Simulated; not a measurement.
## ZrS3 (P2₁/m, No. 11, 8 atoms in the cell; start mp-9921)

Level of theory: PBEsol (PAW).

Settings: plane-wave cutoff 520 eV, 8×10×4 k mesh (along the axes of the cell as run), Fermi–Dirac smearing 0.01 eV, scalar-relativistic PAW data made under PBE.

Cell (relaxed at this level):

```cif
data_S6Zr2
_chemical_formula_sum 'Zr2 S6'
_space_group_name_H-M_alt 'P21/m'
_space_group_IT_number 11
_space_group_name_Hall '-P 2yb'
_cell_length_a 5.07967
_cell_length_b 3.60119
_cell_length_c 9.09031
_cell_angle_alpha 90.000
_cell_angle_beta 97.094
_cell_angle_gamma 90.000
loop_
_space_group_symop_operation_xyz
  'x, y, z'
  '-x, -y, -z'
  '-x, y+1/2, -z'
  'x, -y+1/2, z'
loop_
_atom_site_label
_atom_site_type_symbol
_atom_site_symmetry_multiplicity
_atom_site_Wyckoff_symbol
_atom_site_fract_x
_atom_site_fract_y
_atom_site_fract_z
_atom_site_occupancy
Zr1 Zr 2 e 0.71632 0.25000 0.34752 1
S1 S 2 e 0.11740 0.25000 0.82479 1
S2 S 2 e 0.23791 0.25000 0.44545 1
S3 S 2 e 0.47328 0.75000 0.17538 1
```

| Quantity | Value |
|---|---|
| band gap | 0.92 eV |
| smallest direct gap on the k points sampled | 1.07 eV |
| Γ–Γ gap | 1.13 eV |

Note: the cell has widely spaced layers and the level no dispersion term, so their spacing and the moduli can rest on weak binding.

Spin–orbit coupling is not included.

Computed values are for the static lattice.

The result took very roughly 60 core-seconds.

A start named mp-… is a Materials Project structure, which need not be a measured phase.

The program is an electronic-structure code.
